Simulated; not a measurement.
The starting structures come from a database of crystals and need not be the phases stable at ambient conditions.

By PBEsol, the system below comes out a metal.

Number of open channels of spin up (imposed ferromagnetic order) at the Fermi level over the two-dimensional zone of MnPt (P4/mmm, not sure to be the ambient phase, 2 atoms a cell, 15.0 Å³ an atom, -7 GPa at this level), current along the normal of (110), in fractions of the in-plane reciprocal vectors; no spin-orbit coupling.

Computed with PBEsol (plane waves, PAW).

```
|9955220000000000000000022559|
|9922222550000000000055222229|
|9222222255500000005552222222|
|5722222222555000555222222227|
|5522222222255555552222222225|
|5552222222225555522222222255|
|5555222222222555222222222555|
|5555522222222555222222225555|
|5555522222222252222222225555|
|5555552222222222222222255555|
|5555552222222222222222255555|
|5555552222222222222222255555|
|5555522222222252222222225555|
|5555522222222555222222225555|
|5555222222222555222222222555|
|5552222222225555522222222255|
|5522222222255555552222222225|
|5722222222555000555222222227|
|9222222255500000005552222222|
|9922222550000000000055222229|
|9955220000000000000000022559|
|9999500000000000000000005999|
```
Scale: ten equal steps from 0 (start of '0') to 4 (end of '9'), in the order '0123456789'; x runs from -0.500 to 0.464, y from -0.500 (bottom) to 0.455 (top).

### Question
The cell's area is 14.41 Å². Estimate the mean number of channels and the conductance per area of one spin.

### Answer
Mean 1.25 channels, 15 % of the zone closed; G/A = 3.874 × 10⁻⁵ S × 1.25 / 14.41 Å² = 0.34 × 10¹⁵ S/m².
